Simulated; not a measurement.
Response to strain in Sb2Te3

Start from Sb$_{2}$Te$_{3}$ in the Bi2Te3 type structure (space group R-3m, No. 166).

```xyz
5
Lattice="2.1054 1.2156 9.7303 -2.1054 1.2156 9.7303 0.0000 -2.4311 9.7303" Properties=species:S:1:pos:R:3 pbc="T T T"
Sb     0.0000     0.0000    11.6654
Sb     0.0000     0.0000    17.5255
Te     0.0000     0.0000     0.0000
Te     0.0000     0.0000     6.0815
Te     0.0000     0.0000    23.1094
```

Cartesian axes are those of the cell as printed.

Strains are applied to the cell and any free atomic positions relax; under biaxial strain the out-of-plane vector relaxes too.

Level of theory: PBEsol-D3(BJ) (plane waves to 420 eV, PAW, without spin-orbit coupling), earlier PAW set.

Notes on the quantities. pressure: mean of the normal stresses, compression positive.

```tsv
case	shortest interatomic distance	pressure
base	2.974 Å	0.0 GPa
biaxial strain +2.28 %, plane normal [001], relaxed out of plane	2.995 Å	-1.1 GPa
isotropic strain −2.45 %	2.930 Å	4.7 GPa
isotropic strain +3.67 %	3.025 Å	[?]
```

Task: Complete the table.

Result: 
- isotropic strain +3.67 %, pressure: -3.8 GPa

A case with no gap was solved on a k-mesh chosen for an insulator, which is coarse for it. Whether these cells are dynamically stable was not tested. The final runs are not spin-polarised.

The program is a first-principles code.
